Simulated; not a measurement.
Step 2 of the relaxation of Sn on the Hf site in monoclinic HfO2, charge 0: positions (Å) and forces (eV/Å). The numbers are results of PBE, PAW (plane waves to 420 eV), not measurements. 2×2×2 shifted k-points, no spin polarisation. The relaxation began from host sites, with small random moves.

```
96
Lattice="10.3230 0.0000 0.0034 0.0000 10.4240 0.0000 -1.8001 0.0000 10.5525" Properties=species:S:1:pos:R:3:forces:R:3 pbc="T T T"
Sn     1.1804     0.2112     1.0997    0.4462   -0.2738   -0.4498
Hf     0.8184     2.3471     3.7665   -0.5157    0.1160   -0.3850
Hf     3.4490     2.8016     1.5380    0.0389    0.1594   -0.2220
Hf     3.0205     4.9723     4.1708    0.1767    0.3156    0.0941
O     -0.4064     0.8869     4.4792   -0.0370   -0.0138    0.0665
O      0.0246     1.7086     1.8612    0.0585    0.1159    0.0263
O      1.4546     3.8728     5.1732   -0.0401   -0.2114   -0.2473
O      1.8697     3.9516     2.5050    0.2587   -0.2443    0.1771
O      2.3569     1.2255     2.7929    0.3062    0.5578   -0.0208
O      2.7832     1.3460     0.0972    0.2730   -0.0567    0.5728
O      4.2307     3.4933     3.4385   -0.1972   -0.0679   -0.0285
O      4.6510     4.2954     0.8038    0.2149    0.2092   -0.0137
Hf     0.3482     0.2247     6.3989   -0.0271   -0.3462   -0.2062
Hf    -0.1210     2.4089     8.9915    0.2900   -0.1642    0.3211
Hf     2.5872     2.8330     6.8062    0.0144   -0.0039    0.4212
Hf     2.1296     4.9973     9.4410   -0.0942   -0.1076    0.1764
O     -1.3106     0.9169     9.7289   -0.5088   -0.1223   -0.0098
O     -0.8538     1.7120     7.0818   -0.1636    0.3070    0.2865
O      0.5491     3.8666    10.4185   -0.1594    0.1487    0.0085
O      1.0041     3.9609     7.7918   -0.0855   -0.0485   -0.1301
O      1.4784     1.2841     8.0646    0.0366    0.0211   -0.2359
O      1.9248     1.3167     5.4303    0.1532    0.3021   -0.0560
O      3.3324     3.5010     8.7222    0.1173   -0.0653   -0.1272
O      3.7890     4.3252     6.0795   -0.0435   -0.0508   -0.0844
Hf     1.2305     5.4483     1.1097   -0.0010   -0.1898   -0.2342
Hf     0.7953     7.6122     3.7416   -0.1055   -0.1208    0.1797
Hf     3.4650     8.0504     1.5476    0.2118   -0.0325   -0.1468
Hf     3.0643    10.1775     4.2062   -0.3058    0.1671   -0.0510
O     -0.4008     6.0928     4.4506   -0.0002   -0.0502    0.0747
O      0.0124     6.9230     1.8309    0.4061    0.0019    0.0921
O      1.4604     9.0900     5.1683   -0.0688   -0.1596    0.0733
O      1.8953     9.1889     2.5595    0.0032   -0.3250   -0.5329
O      2.3646     6.4635     2.7808   -0.0453    0.2772   -0.2419
O      2.8239     6.5674     0.1219   -0.1907    0.0000    0.1284
O      4.2463     8.7035     3.4628   -0.1661   -0.0587   -0.2289
O      4.6711     9.5095     0.7990    0.2703    0.3076    0.0237
Hf     0.3410     5.4256     6.3616    0.1113    0.3057    0.0871
Hf    -0.1473     7.5948     9.0148    0.2584    0.1323   -0.0350
Hf     2.5873     8.0351     6.8343   -0.1809    0.0344   -0.0993
Hf     2.1511    10.2081     9.4502   -0.3736   -0.0155    0.1022
O     -1.3341     6.0987     9.7548    0.1118    0.1000   -0.0135
O     -0.8598     6.9145     7.0930   -0.1192    0.1499    0.1626
O      0.5473     9.1141    10.4019   -0.2951   -0.2953    0.5156
O      1.0105     9.1660     7.8205   -0.0480    0.0317   -0.3034
O      1.4529     6.4872     8.0360    0.1420   -0.0624    0.0482
O      1.9282     6.5642     5.4046   -0.0365   -0.1541   -0.0059
O      3.3435     8.7078     8.7296    0.1060   -0.0137   -0.1153
O      3.8007     9.5160     6.0844    0.1225    0.0905    0.1817
Hf     6.4010     0.2202     1.0997   -0.0283   -0.2040    0.0939
Hf     5.9428     2.3811     3.7284    0.1779   -0.0425    0.0158
Hf     8.6301     2.8316     1.5277    0.2938   -0.1407    0.2390
Hf     8.2104     4.9643     4.1625    0.0359    0.0693   -0.0904
O      4.7661     0.8911     4.4909   -0.0948    0.0356   -0.0566
O      5.2016     1.7077     1.8309   -0.2651    0.0642    0.0653
O      6.6116     3.8624     5.1427    0.0040   -0.0290    0.0122
O      7.0368     3.9481     2.5120    0.1617   -0.1173    0.0001
O      7.5342     1.2636     2.7466   -0.0545    0.0204    0.1099
O      7.9663     1.3399     0.1272    0.2897    0.2112   -0.2583
O      9.4105     3.4744     3.3953   -0.1654    0.2345    0.4102
O      9.8351     4.3218     0.7991   -0.0813   -0.0635   -0.1200
Hf     5.5180     0.2322     6.3843   -0.0859   -0.2536   -0.0791
Hf     5.0678     2.3869     9.0084   -0.4888    0.1911   -0.0764
Hf     7.7469     2.8271     6.8066   -0.1268    0.0544   -0.2653
Hf     7.2733     4.9744     9.4534    0.0322    0.4940    0.0443
O      3.8750     0.9005     9.7653   -0.2588   -0.1131   -0.1745
O      4.2964     1.7197     7.1077    0.0911   -0.0940    0.0809
O      5.6708     3.8921    10.4215    0.1903   -0.2346   -0.0141
O      6.1586     3.9465     7.7720   -0.0987   -0.0099    0.1206
O      6.6365     1.2819     8.0053    0.0727   -0.1091    0.3320
O      7.0980     1.3307     5.3922    0.0196    0.0609   -0.0057
O      8.4749     3.5215     8.6970    0.2225   -0.2572   -0.0456
O      8.9460     4.3127     6.0624    0.0915   -0.0238   -0.0540
Hf     6.3714     5.4146     1.1018   -0.0689    0.3900   -0.0150
Hf     5.9628     7.5899     3.7448   -0.0738   -0.1310   -0.1549
Hf     8.6179     8.0081     1.5576    0.0831    0.4591   -0.2014
Hf     8.1860    10.2052     4.1698    0.2709   -0.0349    0.0790
O      4.7464     6.1032     4.4686   -0.0102   -0.0781    0.0362
O      5.1804     6.9304     1.8368    0.1446   -0.1366    0.0784
O      6.6012     9.0781     5.1543    0.0942   -0.0210    0.0125
O      7.0472     9.1578     2.5252    0.0102   -0.0715    0.0528
O      7.5466     6.4716     2.7511   -0.1550   -0.0545    0.1589
O      7.9763     6.5568     0.1495   -0.0813   -0.2810   -0.3491
O      9.4110     8.7149     3.4390   -0.2228    0.0676    0.0056
O      9.7926     9.5556     0.7810    0.0926   -0.2610    0.2808
Hf     5.5074     5.4356     6.3595   -0.0010    0.0201    0.0605
Hf     5.0592     7.5868     9.0101    0.1274    0.1568    0.2404
Hf     7.7492     8.0324     6.7985    0.0217    0.1865    0.0981
Hf     7.2794    10.2262     9.4519    0.0342   -0.3935   -0.2137
O      3.8458     6.1153     9.7563   -0.1041   -0.1904    0.0034
O      4.3088     6.9242     7.1155   -0.0413   -0.0474   -0.0120
O      5.7227     9.0747    10.4438   -0.1647    0.0756   -0.1913
O      6.1822     9.1471     7.7887   -0.3096    0.2971   -0.0085
O      6.6396     6.4813     8.0341    0.0508   -0.1600    0.0343
O      7.1062     6.5334     5.3847   -0.0869    0.1069    0.0261
O      8.4810     8.7254     8.7049    0.2073   -0.1252    0.0033
O      8.9517     9.5323     6.0652   -0.0688   -0.1178    0.0948
```

The cell's energy here lies 0.33 eV above the relaxed end, reached after 6 steps.
